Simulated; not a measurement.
The reference is SrO in the rock salt structure (space group Fm-3m, No. 225; a = 5.195 Å). Axes: x, y, z lie along the cube axes.

Computed with PBE (PAW, spin-orbit coupling left out).

For the base:

- Valence-band top at Γ: 0.00, 0.00, 0.00 eV
- Band gap: 3.33 eV
- Smallest direct gap: 3.42 eV

One thing is altered: tensor shear ε_xy = +1.71 % (engineering shear γ = 0.0342); the atoms relax in the strained cell.

**Question.** Estimate the effect on the valence-band top at Γ, band gap, stress and smallest direct gap.

**Answer.** The valence-band top at Γ (three highest levels, from the VBM) becomes 0.00, -0.04, -0.08 eV (base: 0.00, 0.00, 0.00 eV); the band gap decreases by 0.05 eV to 3.28 eV; the stress (xx, yy, zz, yz, xz, xy; compression positive) comes out as (0.02, 0.02, -0.06, 0.00, 0.00, -1.86) GPa; the smallest direct gap falls by 0.05 eV to 3.37 eV.

Gaps are read on the SCF mesh and a high-symmetry path. No phonon test of stability was made.
